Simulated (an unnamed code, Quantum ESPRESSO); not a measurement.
A Quantum ESPRESSO input for a self-consistent single point of Nb₆GePt (Pm-3, 8 atoms in the cell) (DFT, LDA (PW92), plane waves, PseudoDojo standard norm-conserving (LDA) pseudopotentials):

```fortran
&CONTROL
    calculation = 'scf'
    prefix = 'pwscf'
    outdir = './tmp'
    pseudo_dir = './'
    tprnfor = .true.
    tstress = .true.
/
&SYSTEM
    ibrav = 1
    celldm(1) = 9.5738230892
    nat = 8
    ntyp = 3
    ecutwfc = 85
    occupations = 'smearing'
    smearing = 'gaussian'
    degauss = 0.0073499
/
&ELECTRONS
    conv_thr = 1.0d-10
    mixing_beta = 0.7
/
ATOMIC_SPECIES
Nb    92.9064  Nb.upf
Ge    72.6300  Ge.upf
Pt   195.0840  Pt.upf
ATOMIC_POSITIONS {alat}
Nb    0.0000000000    0.5000000000    0.7498900000
Nb    0.0000000000    0.5000000000    0.2501100000
Nb    0.7498900000    0.0000000000    0.5000000000
Nb    0.2501100000    0.0000000000    0.5000000000
Nb    0.5000000000    0.7498900000    0.0000000000
Nb    0.5000000000    0.2501100000    0.0000000000
Ge    0.0000000000    0.0000000000    0.0000000000
Pt    0.5000000000    0.5000000000    0.5000000000
K_POINTS {automatic}
5 5 5  0 0 0
```

Problem. Translate this input to the unnamed code.

Solution. One input that does it (others would too):

Unnamed-code input:
```yaml
crystal:
  lattice:
    - [5.06624900, 0.00000000, 0.00000000]
    - [0.00000000, 5.06624900, 0.00000000]
    - [0.00000000, 0.00000000, 5.06624900]
  atoms:
    - { symbol: Nb, position: [0.00000000, 0.50000000, 0.74989000] }
    - { symbol: Nb, position: [0.00000000, 0.50000000, 0.25011000] }
    - { symbol: Nb, position: [0.74989000, 0.00000000, 0.50000000] }
    - { symbol: Nb, position: [0.25011000, 0.00000000, 0.50000000] }
    - { symbol: Nb, position: [0.50000000, 0.74989000, 0.00000000] }
    - { symbol: Nb, position: [0.50000000, 0.25011000, 0.00000000] }
    - { symbol: Ge, position: [0.00000000, 0.00000000, 0.00000000] }
    - { symbol: Pt, position: [0.50000000, 0.50000000, 0.50000000] }
kpoints:
  mp_grid: { grid: [5, 5, 5] }
hamiltonian:
  xc: lda
  pseudopotentials: { paw: { folder: ./paw }, kind: paw }
scf:
  occupations: { method: gaussian, width: 0.1 }
output:
  forces: true
  eigenvalues: true
  stress: true
```

Basis, cutoffs, solver keys and any potentials are the target program's own. This input uses DFT, LDA (PW92), plane waves, PAW files made with PBE. LDA parametrisations can differ slightly between programs.

The starting cell comes from a database of computed structures (which also holds hypothetical and non-ambient phases and stackings), without a prior relaxation at this level. Its lattice was rescaled by a random factor within 2.5 % of one.
